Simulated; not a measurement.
Where the default PAW files enter, the runs use the earlier of the program's two default sets.

The decay constant κ of evanescent states in the gap governs leakage through a thin film.

Given:

```yaml
crystal:
  lattice:
    - [3.86997, 0.00000, 0.00000]
    - [-1.93499, 3.35150, 0.00000]
    - [1.93499, -1.11717, 3.15982]
  atoms:
    - { symbol: Al, position: [0.00000, 0.00000, 0.00000] }
    - { symbol: P, position: [0.75000, 0.25000, 0.75000] }
```

Space group of this cell: F-43m, zinc blende. The cell is taken as given.

Transport runs along the normal of the first two printed cell vectors, the (111) plane of the conventional cell.

The gap is the functional's own. No spin-orbit coupling. Mid-gap values are those at the computed energy nearest the middle.

### Question
Estimate the band gap and the smallest decay constant κ at mid-gap that r2SCAN returns for this system.

### Answer
Gap 1.92 eV on a 10×10×10 mesh; κ = 0.165 1/Å, at the zone centre.
